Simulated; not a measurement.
**How far PBE and PBEsol part for SiO2, pressure 60 GPa**

Take SiO2 (space group P3_121, No. 152; a = 5.0204 Å, c = 5.5090 Å) as the base.

(Cell as relaxed with PBE.)

Levels (PAW, earlier PAW set): PBE (420 eV, scalar-relativistic without spin-orbit coupling); PBEsol (420 eV, no SOC).

Each level relaxes its own structure.

```
base                      PBE    PBEsol
-------------------  --------  --------
volume per atom      13.36 Å³  12.82 Å³
lattice parameter a   5.020 Å   4.948 Å
band gap              5.68 eV   5.72 eV
```

Perturbation: a hydrostatic pressure of 60 GPa.

| quantity | PBE | PBEsol |
|---|---|---|
| c/a ratio | 1.218 | 1.219 |
| shortest interatomic distance | 1.588 Å | 1.586 Å |

The two differ in detail. Neither level is exact; PBEsol is the comparison here, not a measurement.

Load acts through the strain it causes; cell and atoms are relaxed under it. No phonon test of stability was made. The structure is alpha-quartz throughout, kept in its own symmetry. At 60 GPa this is a hypothetical state: the stable forms of SiO2 there have silicon bonded to six oxygens.
